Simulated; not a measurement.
Start of a relaxation of alpha tin (0 0 1) on zinc-blende InSb (0 0 1) (film strained to the substrate, started from cuts of the bulks and a machine-learned relaxation, which has left the tin layers closer together than in alpha tin), prepared with a machine-learned potential:

```xyz
16
Lattice="4.6934 0.0000 0.2620 0.0000 4.6934 -0.1562 0.1925 -2.6535 24.2033" Properties=species:S:1:pos:R:3 pbc="T T T"
In     0.6275    -0.1825     5.2963
In     3.0929     2.3884     2.0396
In    -0.3476    -0.1699    11.6132
In     3.3299     2.0739     8.6109
Sb     0.6692     2.0992     3.5772
Sb     3.7191    -0.0205     0.4156
Sb     0.8786     2.1462    10.2375
Sb     2.8808    -0.3236     7.0774
Sn     4.6269     3.0636    14.6918
Sn     2.0735     1.4307    13.1523
Sn     0.6666    -0.5485    17.3949
Sn     3.0440     0.8717    16.0109
Sn     3.9270     0.3124    20.3065
Sn     2.2222     2.2558    18.8745
Sn     2.4318    -0.1443    23.0681
Sn     5.2322    -2.0545    22.0376
```

These are PBE (plane waves to 420 eV, PAW) values and carry that method's errors. No spin–orbit coupling; the runs are not spin-polarised. Its k-point mesh 7×7×1, Fermi–Dirac width 0.05 eV.

Held fixed: cell quantities a, b, gamma; free forces relaxed under 0.04 eV/Å.

Question: What does it relax into, and how much energy is released?

Answer: The energy falls by 1.257 eV, and the end has space group P1. The film is no longer alpha tin: its layers have drawn together in pairs, and the diamond structure is lost.

```xyz
16
Lattice="4.6740 0.0195 0.5007 0.0365 4.6569 -0.6037 1.3528 -4.9043 25.2476" Properties=species:S:1:pos:R:3 pbc="T T T"
In     1.7104    -1.1684     5.6186
In     4.4259     0.7403     2.2963
In     0.9339    -0.2490    12.1984
In     3.7058     1.5877     8.8348
Sb     1.9120     0.9457     3.6823
Sb     4.6134    -1.8095     0.9265
Sb     1.1912     1.8514    10.2224
Sb     3.8704    -0.9503     7.5048
Sn     4.8147     2.8948    14.7596
Sn     3.0166     0.5713    14.2121
Sn    -0.1675    -3.1274    17.8341
Sn     2.1897    -0.7048    16.9224
Sn     4.2013    -0.4874    20.1383
Sn     1.9078     1.9688    19.6487
Sn     3.8744    -2.2820    23.4122
Sn     6.2612    -4.6849    23.1675
```
